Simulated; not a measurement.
CO on the 1x1 (100) surface of rock-salt TiC (cut with top plane C + Ti), one in a 1x1 cell, started at the site 'top C'

Host crystal: rock-salt TiC, a metal or without a clear band gap (PBE).

Calculation: PBE (plane waves to 420 eV, PAW).

Model: 10-atom slab (CO included), 6.6 Å thick at the start under the adsorbate (thin: gaps and levels are the slab's own), 10x10x1 mesh, Fermi-Dirac 0.1 eV, dipole correction, 4 atoms held, the rest relaxed; symmetry of the start imposed; no spin, no spin-orbit, no U, no dispersion correction. At the end it is bonded to C. In PBE it is, or lies within 0.03 eV of, the lowest of the starts that converged.

| Item | Value |
|---|---|
| adsorption energy against CO(g) | -0.68 eV |
| work function of the top face | 6.20 eV |
| change of the work function | 1.75 eV |
| change of the step from the bottom to the top vacuum level, against the clean slab | 1.67 eV |
| energy released by relaxation | 2.04 eV |
| height of the binding atom over the mean of the host atoms within 0.3 Å of the top one | 1.348 Å |
| nearest host atoms of the binding atom | C at 1.35 Å, then Ti at 2.76 Å |
| largest move of a host atom | 0.16 Å |
| cost | very roughly 70 core-seconds |

A negative adsorption energy means that the adsorbate is more stable on the surface than in its reference.
